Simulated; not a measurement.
# CdGa2Te4: uniaxial strain ε_zz = −1.50 %

The reference is CdGa₂Te₄ (space group I-4, No. 82; a = 6.105 Å, c = 11.788 Å). Axes: x, y, z lie along a, b, c of the conventional cell.

Perturbation: the cell is compressed by 1.50 % along z with no lateral relaxation, atoms relaxed at fixed cell.

Method: Kohn–Sham DFT with the PBEsol functional, run with PAW and 420 eV plane waves, no spin-orbit coupling. k-mesh 8×8×8 (Γ-centred); smearing 0.05 eV (Fermi–Dirac).

| quantity | base | changed | shift |
|---|---|---|---|
| volume per atom | 31.38 Å³ | 30.91 Å³ | -0.47 Å³ |
| space group | I-4 (No. 82) | I-4 (No. 82) | – |
| shortest interatomic distance | 2.631 Å | 2.622 Å | -0.0083 Å |
| energy relative to the base (free energy F) | 0 meV/atom | +1.1 meV/atom | +1.1 meV/atom |
| pressure (mean of the normal stresses, compression positive) | 0.00 GPa | 0.51 GPa | +0.515 GPa |
| band gap | 1.13 eV | 1.11 eV | -0.02 eV |
| gap character | direct at Γ | indirect, Γ → M | – |
| smallest direct gap | 1.13 eV | 1.17 eV | +0.04 eV |
| width of the top valence band | 1.05 eV | 1.09 eV | +0.046 eV |
| electron mass | 0.19 mₑ along c, 0.091 mₑ across (at Γ) | 0.23 mₑ along k, 0.35 mₑ across (at M) | – |
| valence-band top at Γ (three highest levels, from the VBM) | 0.00, 0.00, -0.24 eV | 0.00, 0.00, -0.25 eV | – |
| largest internal atomic displacement | – | 0.014 Å | – |
| stress (xx, yy, zz, yz, xz, xy; compression positive) | – | (0.40, 0.40, 0.73, 0.00, 0.00, 0.00) GPa | – |

Cost of the whole job for the changed cell (relaxation, final SCF and bands): around 5 core-minutes (rough).

With Te present, leaving out spin-orbit coupling can change the band edges. Masses are band curvatures over ±0.01 Å⁻¹ around the edge. Along k means along the line from Γ to the band edge. Whether these cells are dynamically stable was not tested.
